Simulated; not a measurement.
Consider the following.

```
CELL_PARAMETERS angstrom
      2.93381     0.00000     0.00000
      0.00000     2.93381     0.00000
      1.46691    -1.46691     2.14604
ATOMIC_POSITIONS crystal
  Ti 0.00000 0.00000 0.00000
  N  0.50000 0.50000 0.00000
```

No spin polarisation.

Computed with PBE/PAW, scalar-relativistic without spin-orbit coupling. Γ-centred 23×23×23 mesh, Fermi–Dirac width 0.1 eV.

Predict the band gap and pressure.

The band gap is zero and the pressure (mean of the normal stresses, compression positive) is 11.7 GPa.

The cells carry an imposed strain or load. Whether these cells are dynamically stable was not tested. All final runs are without spin polarisation. The cell was made from TiN in the rock salt structure (space group Fm-3m, No. 225) by this change: biaxial strain −2.32 %, plane normal [001], relaxed out of plane.
